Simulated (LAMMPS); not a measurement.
LAMMPS 22 Jul 2025, classical MD, SNAP (Si_Zuo_JPCA2020.snapcoeff): Si, 4096 atoms.

```yaml
task: MD, nve
potential: SNAP, Si_Zuo_JPCA2020.snapcoeff Si_Zuo_JPCA2020.snapparam
copies_of_the_repeat_unit: 8×8×8
shape (slab and sphere leave vacuum in the box): bulk
temperature: 800 K
steps: 100
timestep: 1 fs
neighbor_skin: 2 Å
neigh_modify: every 1 delay 0 check yes
thermo: 100
newton: on (default)
atom_modify sort (bins of 2 Å where set): 1000 (default)
comm_style: brick (default)
box: 43.4 × 43.4 × 43.4 Å
start: generated diamond lattice, warmed in an untimed run
compared_values: energy and forces of the first step, drift over the run
```

Machine A. It runs on a single node (AMD EPYC (Zen 5), 96 cores on 1 socket, no SMT, 12 L3 cache groups).

Machine B. Machine: one whole node, Arm Neoverse V2, 96 cores on 1 socket, no SMT, 1 L3 cache group.

Times are wall-clock medians of two to five runs, from launch to exit, with nothing else on the machine. Processes are pinned to neighbouring cores unless said otherwise. The build: conda-forge: Open MPI, OPENMP and OPT packages, FFTW; another build can shift the numbers. Scratch files lie in a memory file system. A preparatory run goes ahead and isn't timed. On B the build is PyPI wheel: MPICH, OPENMP and OPT packages.

On machine A:

```csv
run,wall time on A
32 ranks,2.2 s
64 ranks,1.7 s
2 ranks,24 s
4 ranks,12 s
48 ranks,1.9 s
8 ranks,6.5 s
16 ranks,3.6 s
```

Q: What do these runs take on the other node, and does the best choice change?

A: 
```csv
run,A,B,B over A
32 ranks,2.2 s,2.4 s,1.1
64 ranks,1.7 s,1.4 s,0.86
2 ranks,24 s,30 s,1.2
4 ranks,12 s,15 s,1.2
48 ranks,1.9 s,1.8 s,0.95
8 ranks,6.5 s,7.6 s,1.2
16 ranks,3.6 s,3.9 s,1.1
```

B takes 0.86 to 1.2 times the time of A. The shortest run is 64 ranks on both.
